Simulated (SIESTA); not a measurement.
SIESTA is run on CsPbI3 (Pm-3m, 5 atoms in the cell), and the run fails. The aim is a self-consistent single point with DFT, GGA PBE, numerical atomic orbitals DZP, PseudoDojo PBE standard norm-conserving potentials (rewritten from UPF to PSML).

Cell that was meant: a = 6.2915 Å, b = 6.2915 Å, c = 6.2915 Å, α = 90.00°, β = 90.00°, γ = 90.00°.

Part of the input:

```
OccupationFunction           FD
ElectronicTemperature        10 K

MaxSCFIterations             3
SCF.MustConverge             false
SCF.Mixer.Method             Broyden
SCF.Mixer.Weight             0.25
SCF.Mixer.History            6
```

Output, abridged:

```
        iscf     Eharris(eV)        E_KS(eV)     FreeEng(eV)     dDmax    Ef(eV) dHmax(eV)
   scf:    1    -3598.990751    -3596.576567    -3596.576567  0.799087 -3.563805  3.941928
   scf:    2    -3597.238385    -3596.932396    -3596.932396  0.037216 -3.973343  2.206652
   scf:    3    -3597.157177    -3597.082089    -3597.082089  0.050625 -3.593257  0.307569
SCF_NOT_CONV: SCF did not converge  in maximum number of steps.
SCF_NOT_CONV: SCF did not converge  in maximum number of steps.
Geom step, scf iteration, dDmax, dHmax:    0     3      0.050625     0.022606
Geom step, scf iteration, dDmax, dHmax:    0     3      0.050625     0.022606

Using DM_out to compute the final energy and forces

   [... lines left out ...]
   Max    0.000000    constrained

Stress tensor Voigt[x,y,z,yz,xz,xy] (kbar):      -10.95      -10.95      -10.95        0.00        0.00       -0.00
(Free)E + p*V (eV/cell)    -3595.3801
Target enthalpy (eV/cell)    -3597.0821

siesta: Program's energy decomposition (eV):
siesta: FreeEng =     -3597.082089

siesta: Stress tensor (static) (eV/Ang**3):
siesta:    -0.006835   -0.000000   -0.000000
siesta:    -0.000000   -0.006835    0.000000
siesta:     0.000000    0.000000   -0.006835

siesta: Cell volume =        249.030926 Ang**3

siesta: Pressure (static):
siesta:                Solid            Molecule  Units
siesta:           0.00007444          0.00007444  Ry/Bohr**3
siesta:           0.00683457          0.00683457  eV/Ang**3
siesta:          10.95018893         10.95018893  kBar
```

Q: Diagnose the run.

A: The fault is an iteration limit that is too low, with the stop on failure switched off. The program then goes on with a density that is not self-consistent. To fix it, raise the limit and let the run stop on failure. The run ended unconverged after 3 iterations.

An input that runs soundly differs in these lines (not the only fix; some lines may just follow from the change or write a value another way):
```diff
-MaxSCFIterations             3
-SCF.MustConverge             false
+MaxSCFIterations             150
```

With that input, the run converged in 16 iterations: free energy E − TS -3597.0868 eV; top of the valence band (on the code's own zero) -4.87 eV; gap on the k-point mesh 1.30 eV; pressure 1.12 GPa (DFT, GGA PBE, numerical atomic orbitals DZP, PseudoDojo PBE standard norm-conserving potentials (rewritten from UPF to PSML)).

On the sound input: the starting cell comes from a database of computed structures (which also holds hypothetical and non-ambient phases and stackings), without a prior relaxation at this level. Its lattice was rescaled by a random factor within 2.5 % of one. Spin-orbit coupling is off. Values carry the incompleteness of an atom-centred basis. The basis of the alkali or alkaline-earth atoms may lack their empty d shell, which can raise the gap.
